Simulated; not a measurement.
System: interstitial H in chalcopyrite CuInS2 (charge state +1). The step: several atoms move together, H the farthest; the atom moves 1.74 Å along (-0.23, 0.21, -0.01) of the unit cell; the moving atom starts with neighbours Cu at 1.98; S at 1.40 Å and ends with S at 1.36 Å. DFT values are from the program (plane-wave PAW, 420 eV unless said) in a cell of 64 host sites, spin-restricted, static, with no finite-size correction. The charge state is imposed; whether it is stable for some Fermi level was not computed. Sites that were not tried may lie lower. For the PBE band: the saddle point's order was not checked.

| Level | Forward barrier (eV) | Cost of the band or of the saddle's single point |
|---|---|---|
| PBE, one k-point at (0.250, 0.250, 0.250), band relaxed | 0.61 | roughly 3 core-hours |
| PBE, a 2×2×2 k-point mesh shifted by half a step, same geometries | 0.62 | roughly 8 core-minutes |
| r2SCAN at 500 eV, one k-point at (0.250, 0.250, 0.250), same geometries | 0.65 | around 5 core-minutes (rough) |

The program is an electronic-structure code.
